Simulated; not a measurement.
## Point defect Sn on the In site + O interstitial in bixbyite In2O3

All values below come from PBE, PAW (plane waves to 420 eV). A supercell of 80 sites (1×1×1 repeats of a cell of 80 atoms) was used; the energies come from a 2×2×2 Γ-centred sampling of its zone. Sites at the start: the In(2) site; void 4.46 Å away. Charged cells carry a point-charge image correction with potential alignment at far atoms. Dielectric constants: PBE linear response of the host. Host gap at this level: 0.94 eV. A cell of this size leaves errors of a few tenths of an eV. The semilocal functional narrows the gap, so deep levels can fall outside it. Spin–orbit coupling is left out, which matters for these heavy elements. Each state is the lowest found from its start.

Formation energies E_f are given with the Fermi level at the valence-band maximum. Chemical conditions: O-rich (Δμ(In) = -3.89 eV, Δμ(O) = 0.00 eV, Δμ(Sn) = -4.88 eV, bounded by SnO2 (Pnnm); only phases computed here count, gases as isolated molecules at 0 K). Reference phases: In: tetragonal indium, O: O2 molecule in a box, Sn: beta tin.

The name describes the start; the neighbours show where the atoms ended.

Charges with a result: 0, −1. Others weren't obtained, and one of them could lie lower, also by skipping a charge.

```
charge         moment (μB)  point group  largest move off a lattice site (Å)  neighbours of the last O atom of the defect at the end (Å)  image correction with alignment (eV)  E_f, O-rich (eV)
------  ------------------  -----------  -----------------------------------  ----------------------------------------------------------  ------------------------------------  ----------------
0†                     1.0            –                                 0.24                          Sn 2.25, In 2.25, In 2.26, In 2.26                                  0.05              2.45
−1      not spin-polarised           C3                                 0.32                          Sn 2.18, In 2.18, In 2.18, In 2.18                                  0.08              3.25
```

† Not settled in this cell, so no level is given: charge 0: a level filled in part, a correction for the charge's moments that the other states lack.

Point groups are those of the whole cell at tolerances of 0.03 and 0.1 Å ("near" where only the looser one holds); none is given for unsettled states.

Flagged in the runs: a host whose relaxation on this sampling wasn't shown to rest, a strain field that reaches the edge of the cell, host ions not shown at rest.
